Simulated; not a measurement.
```xyz
8
Lattice="2.4895 0.0000 0.0000 -1.2447 2.1560 0.0000 0.0000 0.0000 16.2780" Properties=species:S:1:pos:R:3 pbc="T T T"
Ni     0.0000     0.0000     0.0052
Ni     0.0000     1.4373     2.0410
Ni     0.0000     2.8746     4.0721
Ni     0.0000     0.0000     6.1053
Ni     0.0000     1.4373     8.1379
Ni     0.0000     2.8746    10.1711
Ni     0.0000     0.0000    12.2022
Ni     0.0000     1.4373    14.2380
```
Starting moments (μB, in the order of the record's atoms Ni Ni Ni Ni Ni Ni Ni Ni): 0.7 0.7 0.7 0.7 0.7 0.7 0.7 0.7.

Level of theory: PBE (plane waves to 420 eV, PAW). Scalar-relativistic, without spin–orbit coupling. Its k-point mesh 27×27×6, Fermi–Dirac width 0.1 eV.

Task: This stack holds a planar fault. Which, and at what energy?

Result: 1 × intrinsic fault in 3C of Ni (started ferromagnetic), layers hcccccch; about 150 mJ/m² each.
